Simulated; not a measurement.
H on the 1x1 (111) surface of rock-salt TiN (cut with top plane Ti), one in a 2x2 cell, energies for each (31.2 Å²). Energies are against ½ H2(g), without zero-point or thermal terms; each row is named by its start.

Host crystal: rock-salt TiN, a metal or without a clear band gap (PBE).

Computed with PBE (plane waves to 420 eV, PAW).

Set-up: 29 atoms, 7.2 Å thick at the start under the adsorbate (thin: gaps and levels are the slab's own); mesh 5x5x1; 0.1 eV smearing; dipole correction on; 12 atoms held, the rest relaxed; each run with such symmetry as its start has; no spin, no spin-orbit, no U, no dispersion correction.

A negative adsorption energy means that the adsorbate is more stable on the surface than in its reference. Starts that drift may end in the same place. Heights count from the host atoms within 0.3 Å of the top one.

```
starting site                           E_ads (eV)  height (Å)  nearest host atom (Å)  bonded to  Δ work function (eV)  lateral drift (Å)
--------------------------------------  ----------  ----------  ---------------------  ---------  --------------------  -----------------
top Ti                                        0.23        1.75                Ti 1.80         Ti                  0.14                0.0
over N at depth 1.1 Å                          ___        1.15                Ti 2.05       3 Ti                 -0.08                0.0
hollow Ti-Ti-Ti over Ti at depth 2.3 Å       -1.34        1.00                Ti 1.99       3 Ti                 -0.09                0.0
bridge Ti-Ti (span 3.0 Å)                    -1.34        1.00                Ti 1.99       3 Ti                 -0.09                0.9
```

What belongs in the gaps?


- over N at depth 1.1 Å, E_ads (eV): -1.04
